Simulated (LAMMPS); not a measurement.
MD of SiC (zinc blende) at zero pressure, 1000 atoms, as a liquid; each row is its own run.

Method: classical MD, pair style tersoff, file SiCGe.tersoff (SiCGe.tersoff-Si(D)-C), run in LAMMPS.

| T (K) | D(C) (cm²/s) |
|---|---|
| 3190 | 2.46e-6 |
| 3620 | 6.41e-6 |
| 4640 | 3.52e-5 |

Task: Fit an Arrhenius law, ln y = a + b / x, to these rows (x is the first column, y the second) and predict the run at x = 4060.

Result: Least squares gives a = -4.3953 and b = -27250. The slope times kB gives an activation energy of 2.35 eV. At x = 4060 the fit predicts 1.50e-5 cm²/s. The run itself gave (1.47 ± 0.08) × 10^-5 cm²/s, so the fit is 2 % high, within the run's error.

Caution: at ambient pressure real SiC sublimes or decomposes before or as it melts, so this liquid is the model's.

Caution: a run this short can hold a crystal over, or a liquid under, the potential's own melting point, which these runs don't give.

Caution (row 3620): enthalpy drifts during the constant-pressure average: a transition or slow ageing; fluctuation values are void.

Errors of D are the spread over four groups of atoms in one short run; a floor of about 5 %, a picked value, is safer.
